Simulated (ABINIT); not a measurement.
ABINIT run on Ag2O (Pn-3m, 6 atoms in the cell): self-consistent single point.

Method of the run: PBE, PAW (JTH v2.0 PBE PAW) (plane waves; ABINIT).

The change in words: lattice scaled by 0.97. Reference geometry:
```xyz
6
Lattice="4.7540 0.0000 0.0000 0.0000 4.7540 0.0000 0.0000 0.0000 4.7540" Properties=species:S:1:pos:R:3 pbc="T T T"
Ag     1.1885     1.1885     3.5655
Ag     1.1885     3.5655     1.1885
Ag     3.5655     3.5655     3.5655
Ag     3.5655     1.1885     1.1885
O      0.0000     0.0000     0.0000
O      2.3770     2.3770     2.3770
```

Reference input (self-consistent single point, DFT, PBE, plane waves, PAW (JTH v2.0 PBE PAW)): pseudos = [Ag.GGA_PBE-JTH.xml, O.GGA_PBE-JTH.xml]; ecut = 48 Ry; pawecutdg = 96 Ry; pawxcdev = 0; ixc = 11; occopt = 6; tsmear = 0.05 eV; ngkpt = 5 5 5; nshiftk = 1; shiftk = 0 0 0; potentials = JTH v2.0 PBE PAW; nband = 36. This run's input differs from it in these lines:

```diff
@@ -3,3 +3,3 @@
 pseudos "Ag.GGA_PBE-JTH.xml, O.GGA_PBE-JTH.xml"
-acell 8.9837390992 8.9837390992 8.9837390992
+acell 8.7142263593 8.7142263593 8.7142263593
 rprim
```

Output (repeated stretches shortened):

```
--- !BeginCycle
solver: {iscf: 17, nstep: 50, nline: 4, wfoptalg: 10, }
tolerances: {tolvrs: 1.00E-11, }
...

     iter   Etot(hartree)      deltaE(h)  residm     nres2
 ETOT  1  -185.07241560454    -1.851E+02 7.607E-02 6.308E+01
 ETOT  2  -185.10716873185    -3.475E-02 9.013E-04 5.301E+01
 ETOT  3  -185.03025699105     7.691E-02 4.096E-03 1.457E+00
 ETOT  4  -185.03069999492    -4.430E-04 6.303E-04 5.994E-02
 ETOT  5  -185.03062997590     7.002E-05 6.521E-05 1.411E-02
   [... 6 lines left out ...]
 ETOT 12  -185.03062371614    -1.933E-12 2.362E-06 1.628E-09
 ETOT 13  -185.03062371614     2.103E-12 8.087E-07 1.803E-10
 ETOT 14  -185.03062371615    -6.480E-12 9.016E-07 2.662E-11
 ETOT 15  -185.03062371614     3.411E-12 4.219E-07 3.755E-13
 At SCF step   15       nres2   =  3.76E-13 < tolvrs=  1.00E-11 =>converged.

 Cartesian components of stress tensor (hartree/bohr^3)
  sigma(1 1)= -4.29821339E-04  sigma(3 2)=  0.00000000E+00
  sigma(2 2)= -4.29821339E-04  sigma(3 1)=  0.00000000E+00
  sigma(3 3)= -4.29821339E-04  sigma(2 1)=  0.00000000E+00

 ----iterations are completed or convergence reached----

 reduced coordinates (array xred) for    6 atoms
       0.250000000000      0.250000000000      0.750000000000
       0.250000000000      0.750000000000      0.250000000000
       0.750000000000      0.750000000000      0.750000000000
       0.750000000000      0.250000000000      0.250000000000
       0.000000000000      0.000000000000      0.000000000000
       0.500000000000      0.500000000000      0.500000000000
 cartesian forces (eV/Angstrom) at end:
   [... lines left out ...]
 Fermi (or HOMO) energy (hartree) =   0.09458   Average Vxc (hartree)=  -0.40358
 Fermi (or HOMO) energy (eV) =   2.57367   Average Vxc (eV)= -10.98189
   [... lines left out ...]
'-kT*entropy'       :  3.03275367690464E-06
total_energy        : -1.85030623929243E+02
total_energy_eV     : -5.03493933359393E+03
...

-Cartesian components of stress tensor (GPa)         [Pressure=  1.2646E+01 GPa]
- sigma(1 1)= -1.26457783E+01  sigma(3 2)=  0.00000000E+00
- sigma(2 2)= -1.26457783E+01  sigma(3 1)=  0.00000000E+00
- sigma(3 3)= -1.26457783E+01  sigma(2 1)=  0.00000000E+00

 Calculation completed.
```

The run converged in 15 iterations. Against the reference run the free energy rises by 73.7 meV/atom and the pressure goes from 2.86 to 12.65 GPa.

The starting cell comes from a database of computed structures (which also holds hypothetical and non-ambient phases and stackings), without a prior relaxation at this level. For this run, on top of that: lattice scaled by 0.97.

Cost on one core of a shared machine: roughly 60 s.
